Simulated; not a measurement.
Subject: the strain energy of Al, cell A over cell B. The value is E(A) − E(B), in meV per atom.

A: Al (fcc, Fm-3m), 1 atom in the cell, strained: lattice held at the given values, k-point mesh 18×18×18 on the run's own vectors.
```
CELL_PARAMETERS angstrom
      3.08525     0.00000     0.00000
      1.54262     2.67190     0.00000
      1.54262     0.89063     2.51909
ATOMIC_POSITIONS crystal
  Al 0.00000 0.00000 0.00000
```

B: Al (fcc, Fm-3m), 1 atom in the cell, strained: lattice held at the given values, k-point mesh 20×20×20 on the run's own vectors.
```xyz
1
Lattice="2.8567 0.0000 0.0000 1.4284 2.4740 0.0000 1.4284 0.8247 2.3325" Properties=species:S:1:pos:R:3 pbc="T T T"
Al     0.0000     0.0000     0.0000
```

Plane-wave PAW calculations with the program, its default PAW set, cutoff 420 eV, 500 eV for r2SCAN. The structures are at rest with PBE+D3(BJ), within the held lattices; other levels are single points on them. Neutral cells; Fermi-Dirac smearing of at most 0.10 eV in the solids, energies taken to zero width. The lattices are those relaxed with PBE+D3(BJ) or held as stated, so at other levels the solids can be strained, which adds to the spread. A dispersion term (D3(BJ), or D4 for r2SCAN) was computed beside these levels and is taken off wherever the name lacks it. No zero-point or thermal terms. No phonons were computed, so the higher form may be unstable once its symmetry is let go.

### Question
What value does r2SCAN+D4 give?

### Answer
275 meV/atom for A less B, so Al (fcc, Fm-3m) (B) lies lower.

### Question
What do the other levels give, and how wide is the spread?

### Answer
```csv
Functional,value (meV/atom),less r2SCAN+D4
PBE,174,-101
PBE+D3(BJ),246,-29
r2SCAN,253,-22
```

The levels span 101 meV/atom, from PBE (174) to r2SCAN+D4 (275).
